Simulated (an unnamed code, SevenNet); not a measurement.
For ZnS (R3m, No. 160, 15R polytype, 10 atoms in the primitive cell, 30 in the hexagonal cell that a and c describe; start COD 9013410; the formula has other measured phases), the machine-learned potential SevenNet-l3i5 (trained on PBE and PBE+U data) gives:

- lattice constant a = 3.851 Å
- lattice parameter c = 47.332 Å

**Question.** What does HSE06 (PAW; the unnamed code) give for the same quantities?

**Answer.** 
- lattice constant a: 3.834 Å (decreases by 0.4 %)
- lattice parameter c: 47.058 Å (falls by 0.6 %)

Changes are worked out from the printed values.

Unless a cell is named, each level is at its own relaxed cell (SevenNet-l3i5 20.26, HSE06 19.97 Å³/atom).

Caveats: the relaxation could not lower the start's symmetry, so the cell can be a saddle point above a distorted one (SevenNet-l3i5, HSE06). The unnamed code's density-functional and Hartree–Fock values are scalar-relativistic unless marked +SOC, with PAW data made under PBE.
